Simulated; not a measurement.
## CsPbBr3: response to strain

Base system: CsPbBr3 in the cubic perovskite structure (space group Pm-3m, No. 221).

```
CELL_PARAMETERS angstrom
      6.00278     0.00000     0.00000
      0.00000     6.00278     0.00000
      0.00000     0.00000     6.00278
ATOMIC_POSITIONS crystal
  Cs 0.00000 0.00000 0.00000
  Pb 0.50000 0.50000 0.50000
  Br 0.50000 0.00000 0.50000
  Br 0.00000 0.50000 0.50000
  Br 0.50000 0.50000 0.00000
```

Cartesian axes are those of the cell as printed.

Strains are applied to the cell and any free atomic positions relax.

Method: PBE, no spin-orbit coupling.

Notes on the quantities. energy relative to the base: free energy F.

| uniaxial strain ε_zz (%) | energy relative to the base (meV/atom) |
|---|---|
| -3 | 5.8 |
| -2.4 | 3.6 |
| -1.8 | ? |
| -1.2 | 0.9 |
| -0.6 | 0.2 |
| 0 | 0.0 |

### Question
Fit ΔE = Aε² + Bε³ (ε in %) to the rows shown and predict the withheld row.

### Answer
Least squares on the printed values gives A = 0.572 and B = -0.024 meV/atom (largest residual 0.0 meV/atom); this predicts 2.0 meV/atom, and the run gives 2.0 meV/atom, in agreement.

No phonon test of stability was made. Many cubic perovskites are stable only at high temperature; tilts and polar distortions were not tested. This is not the structure that CsPbBr3 has at room temperature and ambient pressure.
